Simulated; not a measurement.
N on the 1x1 (110) surface of zinc-blende GaAs (cut with top plane As + Ga), one in a 2x1 cell, started at the site 'hollow As-As-Ga-Ga'

The numbers are results of PBE (plane waves to 420 eV, PAW), not measurements.

Set-up: 21 atoms, 8.6 Å thick at the start under the adsorbate (thin: gaps and levels are the slab's own); mesh 3x4x1; 0.01 eV smearing; dipole correction on; 8 atoms held, the rest relaxed; start symmetry kept, larger cells not searched; spin-polarised, ending with about 1.0 μB a cell; orders that need a larger cell were not tried, no spin-orbit, no U, no dispersion correction. At the end it is bonded to As + 3 Ga. In PBE it is, or lies within 0.03 eV of, the lowest of the starts that converged.

```
Item                                                                                                                                                                                   Result
------------------------------------------------------------------------------------------------------  -------------------------------------------------------------------------------------
energy of the end state, in which the adsorbate ended below the top plane of the host, against ½ N2(g)                                                                                2.00 eV
change of the step from the bottom to the top vacuum level, against the clean slab                                                                                                   -0.20 eV
energy released by relaxation                                                                                                                                                         3.06 eV
height of the binding atom over the mean of the host atoms within 0.3 Å of the top one                                                                                               -1.867 Å
magnetic moment of the cell                                                                                                                                                           1.00 μB
largest move of a host atom                                                                                                                                                            1.24 Å
caution                                                                                                 the host itself rearranges in this cell, so the energy holds part of a reconstruction
note                                                                                                                                            the adsorbate left its starting site by 2.8 Å
cost                                                                                                                                                                 roughly 120 core-minutes
```

A negative adsorption energy means that the adsorbate is more stable on the surface than in its reference.
